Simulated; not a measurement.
## Pressure series in ZnCu2SnS4

The parent structure is ZnCu2SnS4 (space group I-4, No. 82).

ZnCu2SnS4 is taken in the tetragonal space group I-4 (No. 82), Pearson symbol tI16. Lattice parameters: a = 5.4145 Å, b = 5.4145 Å, c = 10.8227 Å, α = 90.00°, β = 90.00°, γ = 90.00°. Cu1 on 2a has 4 S at 2.302 Å (tetrahedral). Cu2 on 2c sees 4 S at 2.299 Å (tetrahedral). Zn on 2d is surrounded by 4 S at 2.341 Å (tetrahedral). Sn on 2b has 4 S at 2.439 Å (tetrahedral). S on 8g is coordinated by 2 Cu at 2.299–2.302 Å and 1 Zn at 2.341 Å and 1 Sn at 2.439 Å (tetrahedral). (Neighbours: up to the widest gap in distance over summed covalent radii, below 1.35, at either atom; cation-cation and far metal-metal contacts left out.)
(The calculation used a cell of 8 atoms; values per cell refer to that cell.)

Cell and atoms are relaxed at each pressure.

Method: r2SCAN, PAW, cutoff 500 eV, without spin-orbit coupling, earlier PAW set.

```tsv
change	density	band gap
base	4.60 g/cm³	0.47 eV
pressure 0.3 GPa	4.62 g/cm³	0.49 eV
pressure 0.7 GPa	(withheld)	(withheld)
pressure 1.5 GPa	4.69 g/cm³	0.53 eV
pressure 3 GPa	4.77 g/cm³	0.58 eV
pressure 5 GPa	4.87 g/cm³	0.65 eV
pressure 7.5 GPa	4.99 g/cm³	0.73 eV
```

**Question.** Complete the table.

**Answer.** 
- pressure 0.7 GPa, density: 4.64 g/cm³
- pressure 0.7 GPa, band gap: 0.50 eV

Load acts through the strain it causes; cell and atoms are relaxed under it. Stability against distortions was not tested. Competing high-pressure phases were not computed. The final runs are not spin-polarised.
